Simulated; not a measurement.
**Effect of biaxial strain +1.45 %, plane normal [001], relaxed out of plane on AlCr2C**

Start from AlCr$_{2}$C (space group P6_3/mmc, No. 194; a = 2.8403 Å, c = 12.7048 Å; non-magnetic). Axes: x lies along a and z along c of the hexagonal cell.

The change: tensile biaxial strain of 1.45 % in the plane normal to [001], as in epitaxy on a mismatched substrate; the out-of-plane cell vector and the atoms relax.

Level of theory: Kohn–Sham DFT with the PBE functional, run with PAW and 420 eV plane waves, no spin-orbit coupling. Γ-centred 19×19×4 mesh, Fermi–Dirac width 0.05 eV.

The volume per atom grows by 0.22 Å³, from 11.10 Å³ to 11.32 Å³ and the shortest interatomic distance grows by 0.0106 Å (1.959 Å → 1.969 Å). The pressure (mean of the normal stresses, compression positive) goes from zero to -3.5 GPa and the band gap stays zero. The out-of-plane strain is -0.87 % (rough).

Without a gap, meshes like the base's 19×19×4 leave anisotropic stresses uncertain by several tenths of a GPa, and small strain energies with them. Stability against distortions was not tested. Seeded moments were not kept for the base. All final runs are without spin polarisation.
